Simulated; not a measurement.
## A computed series for SnO2: response to strain

The reference is SnO2 in the rutile structure (space group P4_2/mnm, No. 136).

```
CELL_PARAMETERS angstrom
      4.76918     0.00000     0.00000
      0.00000     4.76918     0.00000
      0.00000     0.00000     3.21200
ATOMIC_POSITIONS crystal
  Sn 0.00000 0.00000 0.00000
  Sn 0.50000 0.50000 0.50000
  O  0.30627 0.30627 0.00000
  O  0.80627 0.19373 0.50000
  O  0.19373 0.80627 0.50000
  O  0.69373 0.69373 0.00000
```

Cartesian axes are those of the cell as printed.

Strains are applied to the cell and any free atomic positions relax; under biaxial strain the out-of-plane vector relaxes too.

Calculations: PBEsol (PAW, scalar-relativistic without spin-orbit coupling).

```json
[
 {"biaxial strain, plane normal [001], relaxed out of plane (%)": "-3", "out-of-plane strain (%)": "2.40"},
 {"biaxial strain, plane normal [001], relaxed out of plane (%)": "-2.4", "out-of-plane strain (%)": "1.88"},
 {"biaxial strain, plane normal [001], relaxed out of plane (%)": "-1.8", "out-of-plane strain (%)": "1.37"},
 {"biaxial strain, plane normal [001], relaxed out of plane (%)": "-1.2", "out-of-plane strain (%)": "?"},
 {"biaxial strain, plane normal [001], relaxed out of plane (%)": "-0.6", "out-of-plane strain (%)": "0.44"},
 {"biaxial strain, plane normal [001], relaxed out of plane (%)": "0", "out-of-plane strain (%)": "0.00"}
]
```

Task: Fit ε⊥ = −νε + γε² (strains in %) to the rows shown and predict the withheld row.

Result: Least squares on the printed values gives ν = 0.71 (the biaxial Poisson response) and γ = 0.030 (largest residual 0.00 %); this predicts 0.89 %, and the run gives 0.89 %, in agreement.

No phonon test of stability was made.
